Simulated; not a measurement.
Start of a relaxation of (Ga,In)As alloy cell Ga3InAs4 (zinc blende start), prepared with a machine-learned potential:

```xyz
16
Lattice="-0.0055 5.8753 5.8755 5.8746 -0.0053 5.8753 5.8711 5.8716 -0.0018" Properties=species:S:1:pos:R:3 pbc="T T T"
Ga     0.0402    -0.0230    -0.0061
Ga     2.9644     2.9189    -0.0018
In     2.9316    -0.0051     2.9123
In     5.8652     2.9241     2.9063
Ga    -0.0078     2.9403     2.9681
Ga     2.9355     5.8889     2.9569
Ga     2.9221     2.9680     5.8586
Ga     5.8547     5.8892     5.8625
As     1.4017     1.5506     1.4166
As     4.3382     4.4806     1.4077
As     4.4102     1.4602     4.5560
As     7.3387     4.3924     4.5449
As     1.4737     4.4136     4.4080
As     4.4040     7.3432     4.4190
As     4.4687     4.3354     7.2887
As     7.4048     7.2685     7.2710
```

Computed with PBE (plane waves to 420 eV, PAW). Scalar-relativistic, without spin–orbit coupling. Its k-point mesh 4×4×4, Fermi–Dirac width 0.01 eV.

Held fixed: nothing of the cell; free forces relaxed under 0.03 eV/Å.

**Question.** What does it relax into, and how much energy is released?

**Answer.** The energy falls by 0.060 eV, and the end has space group Cm.

```xyz
16
Lattice="-0.0098 5.8582 5.8729 5.8580 -0.0093 5.8725 5.8490 5.8488 -0.0003" Properties=species:S:1:pos:R:3 pbc="T T T"
Ga     0.0051     0.0018     0.0019
Ga     2.9283     2.9279     0.0021
In     2.9300    -0.0028     2.9310
In     5.8538     2.9194     2.9295
Ga    -0.0034     2.9311     2.9332
Ga     2.9221     5.8577     2.9326
Ga     2.9285     2.9284     5.8737
Ga     5.8531     5.8503     5.8737
As     1.4110     1.5197     1.4161
As     4.3354     4.4444     1.4162
As     4.3932     1.4580     4.5265
As     7.3170     4.3818     4.5243
As     1.4604     4.3937     4.4053
As     4.3846     7.3180     4.4072
As     4.4432     4.3361     7.2891
As     7.3680     7.2603     7.2871
```
